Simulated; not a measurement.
The program is run on a (001) slab of SiS2 (cut from a parent of space group no. 72; 24 atoms in the cell), and the run fails. The aim is a self-consistent single point with DFT, PBE, plane waves, PAW files.

Cell that was meant: a = 5.8178 Å, b = 9.9378 Å, c = 19.7103 Å, α = 90.00°, β = 90.00°, γ = 90.00°.

Part of the input:

Input:
```yaml
  pseudopotentials: { paw: { folder: ./paw }, kind: paw }
scf:
  occupations: { method: cold, width: 0.0073 Ry }
  max_iter: 4
output:
  forces: true
  eigenvalues: true
```

The program printed (abridged):

```
SCF iter   1: F=—  HF=-19529.459093 eV  |F-HF|=—  |Δ(HF+E_count)|=         —  Δρ=3.07e-2  dr2=3.21e1  ethr=3.10e-3  ⟨swp⟩=8.5  Hψ=2183  notcnv=0  defer=51
all-band conjugate gradients solve this SCF's bands
preconditioner: auto → LDOS
SCF iter   2: F=—  HF=-19526.526748 eV  |F-HF|=—  |Δ(HF+E_count)|=    2.93e0  S|Δr|=    0.00e0  Δρ=1.76e-2  dr2=4.00e0  ethr=3.10e-3  ⟨swp⟩=19.5  Hψ=4486  notcnv=0
SCF iter   3: F=—  HF=-19528.982057 eV  |F-HF|=—  |Δ(HF+E_count)|=    2.46e0  S|Δr|=    0.00e0  Δρ=1.97e-2  dr2=5.77e1  ethr=3.10e-3  ⟨swp⟩=23.2  Hψ=5128  notcnv=0  recentre
SCF iter   4: F=—  HF=-19525.849300 eV  |F-HF|=—  |Δ(HF+E_count)|=    3.13e0  S|Δr|=    0.00e0  Δρ=5.84e-3  dr2=9.00e-1  ethr=3.10e-3  ⟨swp⟩=19.5  Hψ=4544  notcnv=0
Error: did not converge after 4 iterations: dr2 = 9.00e-1 (threshold 1.00e-7), under the density mixer `msr1`, which `scf.mixing.algorithm: auto` chose by the deck's other keys (type `scf.mixing.algorithm: msr1` to keep it); raise `scf.max_iter`, which need not help a stalled SCF, or adjust the mixing (`scf.mixing`) or, under a smearing, its width (`scf.occupations.width`, in either direction: another width is another result); this SCF holds its density and magnetisation to the symmetry operations that it keeps, and cannot end on a state that breaks one of them: if the state sought breaks one, re-run with `crystal.symmetry.detect: false`, without `crystal.symmetry.time_reversal: [...]
```

Question: What is wrong, and how is it fixed?

Answer: The fault is an iteration limit that is too low. The loop is cut before its threshold is met, so whatever is printed at the end is not self-consistent. To fix it, raise the limit, or leave it to the default. The run ended unconverged after 4 iterations.

An input that runs soundly differs in these lines (not the only fix; some lines may just follow from the change or write a value another way):
```diff
-  max_iter: 4
```

With that input, the run converged in 24 iterations: free energy E − TS (on the zero of these files) -19525.6902 eV; pressure averaged over the cell with its vacuum -0.11 GPa; largest force (vector length) 1.097 eV/Å (DFT, PBE, plane waves, PAW files).

On the sound input: the starting cell comes from a database of computed structures (which also holds hypothetical and non-ambient phases and stackings), without a prior relaxation at this level. The slab is cut from that crystal, and its faces are unrelaxed. Its lattice was rescaled in the plane by a random factor within 2.5 % of one. Spin polarisation is off, though cut faces can carry moments. The two faces of this cut differ, and no dipole correction was used. Forces in this geometry exceed 1 eV/Å.
